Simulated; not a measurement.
Start from TeO₂ (space group P4_12_12, No. 92; a = 4.837 Å, c = 7.469 Å).

The values are results of PBEsol, no spin-orbit coupling, not measurements.

One change was made to it. Results:

```json
[
 {"quantity": "c/a ratio", "base": "1.544", "after": "1.566"},
 {"quantity": "lattice parameter a", "base": "4.837 Å", "after": "4.680 Å"}
]
```

Q: Which change produced these results?
A. pressure 0.3 GPa
B. pressure 5 GPa
C. pressure 1.5 GPa

A: B, pressure 5 GPa. For comparison, the lattice parameter a in the other runs: pressure 1.5 GPa gives 4.779 Å; pressure 0.3 GPa gives 4.824 Å.

Load acts through the strain it causes; cell and atoms are relaxed under it. No phonon test of stability was made. No other phases were tried under pressure.
